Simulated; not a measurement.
Take BaGaSnH (space group P3m1, No. 156) as the base.

```yaml
crystal:
  lattice:
    - [4.55493, 0.00000, 0.00000]
    - [-2.27746, 3.94468, 0.00000]
    - [0.00000, 0.00000, 5.24347]
  atoms:
    - { symbol: Ba, position: [0.33333, 0.66667, 0.99968] }
    - { symbol: Ga, position: [0.00000, 0.00000, 0.41523] }
    - { symbol: Sn, position: [0.66667, 0.33333, 0.54476] }
    - { symbol: H, position: [0.00000, 0.00000, 0.08403] }
```

Calculations: PBE-D3(BJ), no spin-orbit coupling.

Free-standing slabs (4 atom(s) a layer) normal to the stacking axis with 15 Å of vacuum; in-plane cell relaxed.

One change was made to it. Results:

The excess energy per area of both faces (slab less bulk energy over the cell's area: twice a surface energy) comes out as 2.2 J/m² (uncertain by up to 0.1 J/m²); the band gap changes from 0.26 eV to zero; the in-plane lattice parameter a decreases by 0.013 Å (4.555 Å → 4.542 Å).

Problem. Which of these changes matches the shifts?
(A) 1 layer
(B) 2 layers
(C) 3 layers

Solution. C, 3 layers. For comparison, the in-plane lattice parameter a in the other runs: 2 layers gives 4.525 Å; 1 layer gives 4.473 Å.

The excess energy carries the mismatch between the slab's and the bulk's meshes. Whether these cells are dynamically stable was not tested. The final runs are not spin-polarised. A zero or small gap of BaGaSnH can be the functional's error rather than a property of the material.
